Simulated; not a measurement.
Start from Zn in the hcp (Mg type) structure (space group P6_3/mmc, No. 194; relaxed with 0.1 eV smearing).

```yaml
crystal:
  lattice:
    - [2.61293, 0.00000, 0.00000]
    - [-1.30646, 2.26286, 0.00000]
    - [0.00000, 0.00000, 4.78146]
  atoms:
    - { symbol: Zn, position: [0.66667, 0.33333, 0.75000] }
    - { symbol: Zn, position: [0.33333, 0.66667, 0.25000] }
```

Cartesian axes are those of the cell as printed.

Method: PBEsol, spin-orbit coupling left out, 25×25×13 k-mesh, 0.1 eV Fermi-Dirac smearing for both cells. Zinc's relaxed c axis depends strongly on mesh and smearing: it is 4.781 Å here, but 4.657 Å with a 20×20×10 mesh and 0.05 eV. The response to strain therefore belongs to these settings.

Base values:

| Item | Value |
|---|---|
| Shortest interatomic distance | 4.938 bohr |
| Band gap | zero |

Perturbation: the cell is compressed by 3.00 % along z with no lateral relaxation, atoms relaxed at fixed cell.

**Question.** What does the calculation give for the energy relative to the base, stress, shortest interatomic distance and band gap after the change?

**Answer.** The energy increases by 4.3 meV/atom; the stress (xx, yy, zz, yz, xz, xy; compression positive) amounts to (1.9, 1.9, 3.3, 0.0, 0.0, 0.0) GPa; the shortest interatomic distance is still 4.938 bohr; the band gap remains zero.

The cells carry an imposed strain or load. Stability against distortions was not tested.
